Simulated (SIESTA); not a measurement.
Short convergence ladders for Zr (P-3m1, 2 atoms in the cell)

```
Zr
1.0
    1.62308    -2.81125     0.00000
    1.62308     2.81125     0.00000
    0.00000     0.00000     5.17575
Zr
2
Direct
  0.33333   0.66667   0.25966
  0.66667   0.33333   0.75000
```

Base method: GGA PBE, numerical atomic orbitals DZP, PseudoDojo PBE standard norm-conserving potentials (rewritten from UPF to PSML) (SIESTA 5.4.2).

Base settings: XC.functional = GGA; XC.authors = PBE; potentials = PseudoDojo PBE standard; PAO.BasisSize = DZP; PAO.EnergyShift = 0.01 Ry; MeshCutoff = 400 Ry; kgrid.MonkhorstPack = 5 5 3; OccupationFunction = MP; OccupationMPOrder = 0; ElectronicTemperature = 1160.45 K.

**The width of Fermi-Dirac smearing**

In this ladder: kgrid.MonkhorstPack = 8 8 5; OccupationFunction = FD; OccupationMPOrder = default.

Narrow widths need finer meshes than wide ones, so the last steps can hold mesh noise.

Only quantities that move along the ladder and can be compared are tabulated; pressure and forces are left out, as mesh noise rules them at narrow widths.

```tsv
ElectronicTemperature	free energy less the last step's (meV/atom)
11604.5 K	-2103.74
5802.26 K	-533.55
3481.36 K	-176.29
2320.9 K	-69.92
1160.45 K	-12.67
580.23 K	0.00
```

Widest ElectronicTemperature that holds the free energy within 5 meV/atom: not settled: the last two steps still differ by 13 meV/atom, over half the tolerance, so the ladder does not show it.

**The width of Gaussian smearing**

In this ladder: kgrid.MonkhorstPack = 8 8 5.

Narrow widths need finer meshes than wide ones, so the last steps can hold mesh noise.

Only quantities that move along the ladder and can be compared are tabulated; pressure and forces are left out, as mesh noise rules them at narrow widths.

```tsv
ElectronicTemperature	free energy less the last step's (meV/atom)
11604.5 K	-315.47
5802.26 K	-68.17
3481.36 K	-22.46
2320.9 K	-9.86
1160.45 K	-2.38
580.23 K	0.00
```

Widest ElectronicTemperature that holds the free energy within 5 meV/atom of the last step, with all finer ones: 1160.45 K; the step before is off by 9.9 meV/atom.

**The width of Methfessel-Paxton smearing**

In this ladder: kgrid.MonkhorstPack = 8 8 5; OccupationMPOrder = 1.

Narrow widths need finer meshes than wide ones, so the last steps can hold mesh noise.

Only quantities that move along the ladder and can be compared are tabulated; pressure and forces are left out, as mesh noise rules them at narrow widths.

```tsv
ElectronicTemperature	free energy less the last step's (meV/atom)
11604.5 K	28.75
5802.26 K	7.21
3481.36 K	1.20
2320.9 K	-0.28
1160.45 K	-0.32
580.23 K	0.00
```

Widest ElectronicTemperature that holds the free energy within 2 meV/atom of the last step, with all finer ones: 3481.36 K; the step before is off by 7.2 meV/atom.

On the base run: the starting cell has typed, rounded lattice constants, without a prior relaxation at this level. Its lattice was rescaled by up to half a per cent. One atom was moved a little off its site on purpose. Values carry the incompleteness of an atom-centred basis. Without a gap this mesh is coarse (it stands for a supercell whose shortest vector is 16 Å).

Left out of this page: 6 runs of the series outside the window shown, repeating another row's setting, or not comparable.
